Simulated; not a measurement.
Functionals compared on H2O on the 1x1 (100) surface of monoclinic ZrO2 (cut with top plane 2 O), one in a 1x1 cell, started at the site 'bridge O-O (span 5.4 Å)', in the program (plane waves, PAW). The structure was relaxed with PBE; the other rows are single points on it, each with its references at the same level. Cutoff 420 eV (500 eV for r2SCAN). HSE06 used the coarser mesh 3x3x1.

Host crystal: monoclinic ZrO2, with a band gap (PBE, scalar-relativistic without spin-orbit coupling).

Set-up: 27 atoms, 9.4 Å thick at the start under the adsorbate (thin: gaps and levels are the slab's own); mesh 4x4x1; 0.01 eV smearing; dipole correction on; 12 atoms held, the rest relaxed; no symmetry held; no spin, no spin-orbit, no U, no dispersion correction. At the end it is bonded to Zr. In PBE it is, or lies within 0.03 eV of, the lowest of the starts that converged. These notes are the PBE run's. Adsorption energies are against H2O(g). A negative adsorption energy means that the adsorbate is more stable on the surface than in its reference.

A dash marks a value that is undefined for that row or was read on another mesh.

```
functional  adsorption energy (eV)  gap of the slab on its k-mesh (eV)  highest filled level below the top vacuum level (eV)   rough cost of the single point
----------  ----------------------  ----------------------------------  ----------------------------------------------------  -------------------------------
PBE                          -1.30                                3.53                                                  5.73                                –
RPBE                           [?]                                 [?]                                                   [?]          roughly 90 core-seconds
r2SCAN                       -1.53                                3.97                                                  6.04  around 2.7 core-minutes (rough)
HSE06                        -1.37                                   –                                                     –          roughly 40 core-minutes
```

Question: Fill in the missing entries.

Answer: 
- RPBE, adsorption energy (eV): -0.98
- RPBE, gap of the slab on its k-mesh (eV): 3.59
- RPBE, highest filled level below the top vacuum level (eV): 5.63

The program is an electronic-structure code.
